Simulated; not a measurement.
Consider interstitial H in spinel MgAl2O4 with all lengths changed by -1 %, charge state +1. These are PBE, PAW (plane waves to 420 eV) values and carry that method's errors.

Cell of 56 host sites held at the strained lattice (strain from the relaxed PBE one, atoms relaxed); a 2×2×2 k-point mesh shifted by half a step; Fermi-Dirac width 0.01 eV, spin-restricted; finite-size errors left in. No zero-point or tunnelling terms. The charge state is imposed; whether it is stable for some Fermi level was not computed. Sites that were not tried may lie lower.

The step: H moves alone to another site. Atoms about the jump, Cartesian Å from the middle of the jump, before and after:

```tsv
atom	x0	y0	z0	x1	y1	z1
H1	-0.52	-0.52	0.00	0.52	0.52	0.00
O2	0.36	-0.58	0.47	0.58	-0.36	0.47
Al3	0.57	-0.50	-1.64	0.50	-0.57	-1.64
Mg4	-0.60	0.64	1.73	-0.64	0.60	1.73
O5	-1.38	-0.40	-1.54	-1.40	-0.40	-1.60
O6	0.40	1.40	-1.60	0.40	1.38	-1.54
O7	-1.63	1.63	0.44	-1.63	1.63	0.44
Al8	-1.52	1.54	-1.48	-1.54	1.52	-1.48
Al9	0.47	-2.58	0.55	0.48	-2.63	0.54
Al10	2.63	-0.48	0.54	2.58	-0.47	0.55
O11	0.60	-2.38	-1.36	0.58	-2.40	-1.34
O12	2.40	-0.58	-1.34	2.38	-0.60	-1.36
Mg13	-2.57	-1.54	-0.48	-2.52	-1.50	-0.47
Mg14	1.50	2.52	-0.47	1.54	2.57	-0.48
O15	-1.43	-2.63	0.65	-1.40	-2.62	0.65
O16	2.62	1.40	0.65	2.63	1.43	0.65
O17	-1.66	-0.61	2.69	-1.67	-0.63	2.69
O18	0.63	1.67	2.69	0.61	1.66	2.69
```

Question: Where do these atoms stand at the saddle point, and how high is it?

Answer: 
```tsv
atom	x	y	z
H1	-0.08	0.08	0.02
O2	0.50	-0.50	0.57
Al3	0.55	-0.55	-1.73
Mg4	-0.64	0.64	1.82
O5	-1.36	-0.41	-1.60
O6	0.41	1.36	-1.60
O7	-1.59	1.59	0.43
Al8	-1.52	1.52	-1.50
Al9	0.46	-2.56	0.54
Al10	2.56	-0.46	0.54
O11	0.59	-2.37	-1.36
O12	2.37	-0.59	-1.36
Mg13	-2.52	-1.50	-0.47
Mg14	1.50	2.52	-0.47
O15	-1.43	-2.63	0.65
O16	2.63	1.43	0.65
O17	-1.69	-0.64	2.69
O18	0.64	1.69	2.69
```
It lies 0.11 eV above the start and 0.11 eV above the end. The saddle point's order was not checked, and it lies on a symmetry element of the cell, where a band can be held.
